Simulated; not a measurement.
A 64-atom cell of Si on the Ta site in rock-salt TaN, charge 0, off equilibrium (a step of a relaxation). All values below come from PBE, PAW (plane waves to 420 eV). 4×4×4 shifted k-points, no spin polarisation. The relaxation began from host sites. No random moves were made, so the site's symmetry is held.

```
64
Lattice="8.834 0.000 0.000 0.000 8.834 0.000 0.000 0.000 8.834" Properties=species:S:1:pos:R:3 pbc="T T T"
Si     0.000     0.000     0.000
Ta     0.000     2.209     2.209
Ta     2.209     0.000     2.209
Ta     2.209     2.209     0.000
N      0.000     0.000     2.209
N      0.000     2.209     0.000
N      2.209     0.000     0.000
N      2.209     2.209     2.209
Ta     0.000     0.000     4.417
Ta     0.000     2.209     6.626
Ta     2.209     0.000     6.626
Ta     2.209     2.209     4.417
N      0.000     0.000     6.626
N      0.000     2.209     4.417
N      2.209     0.000     4.417
N      2.209     2.209     6.626
Ta     0.000     4.417     0.000
Ta     0.000     6.626     2.209
Ta     2.209     4.417     2.209
Ta     2.209     6.626     0.000
N      0.000     4.417     2.209
N      0.000     6.626     0.000
N      2.209     4.417     0.000
N      2.209     6.626     2.209
Ta     0.000     4.417     4.417
Ta     0.000     6.626     6.626
Ta     2.209     4.417     6.626
Ta     2.209     6.626     4.417
N      0.000     4.417     6.626
N      0.000     6.626     4.417
N      2.209     4.417     4.417
N      2.209     6.626     6.626
Ta     4.417     0.000     0.000
Ta     4.417     2.209     2.209
Ta     6.626     0.000     2.209
Ta     6.626     2.209     0.000
N      4.417     0.000     2.209
N      4.417     2.209     0.000
N      6.626     0.000     0.000
N      6.626     2.209     2.209
Ta     4.417     0.000     4.417
Ta     4.417     2.209     6.626
Ta     6.626     0.000     6.626
Ta     6.626     2.209     4.417
N      4.417     0.000     6.626
N      4.417     2.209     4.417
N      6.626     0.000     4.417
N      6.626     2.209     6.626
Ta     4.417     4.417     0.000
Ta     4.417     6.626     2.209
Ta     6.626     4.417     2.209
Ta     6.626     6.626     0.000
N      4.417     4.417     2.209
N      4.417     6.626     0.000
N      6.626     4.417     0.000
N      6.626     6.626     2.209
Ta     4.417     4.417     4.417
Ta     4.417     6.626     6.626
Ta     6.626     4.417     6.626
Ta     6.626     6.626     4.417
N      4.417     4.417     6.626
N      4.417     6.626     4.417
N      6.626     4.417     4.417
N      6.626     6.626     6.626
```

Which atoms (counted from 1) feel the largest forces, and how much energy is released by the end of this relaxation?


```tsv
atom	Fx	Fy	Fz	size (eV/Å)
N6	0.00	-1.37	0.00	1.37
N7	-1.37	0.00	0.00	1.37
N5	0.00	0.00	-1.37	1.37
N13	0.00	0.00	1.37	1.37
N22	0.00	1.37	0.00	1.37
N39	1.37	0.00	0.00	1.37
```
Relaxation lowers the energy by 1.63 eV.
